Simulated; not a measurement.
Results of PBEsol (PAW) for AlB2-type AlB₂.

Numerical settings: plane-wave cutoff 520 eV, 24×24×18 k mesh (along the axes of the cell as run), Fermi–Dirac smearing 0.05 eV, scalar-relativistic PAW data made under PBE.

Response to compression and expansion:

Shape and atoms are relaxed at each volume.

```json
[
 {"V (Å³/atom)": "8.131", "P (GPa)": "8.14", "c (Å)": "3.205", "a (Å)": "2.964"},
 {"V (Å³/atom)": "8.300", "P (GPa)": "3.88", "c (Å)": "3.236", "a (Å)": "2.981"},
 {"V (Å³/atom)": "8.469", "P (GPa)": "0.00", "c (Å)": "3.266", "a (Å)": "2.997"},
 {"V (Å³/atom)": "8.639", "P (GPa)": "-3.52", "c (Å)": "3.296", "a (Å)": "3.013"},
 {"V (Å³/atom)": "8.808", "P (GPa)": "-6.70", "c (Å)": "3.326", "a (Å)": "3.029"}
]
```

Note: the bulk modulus comes from volumes at which shape and atoms were relaxed.

The program is an electronic-structure code.
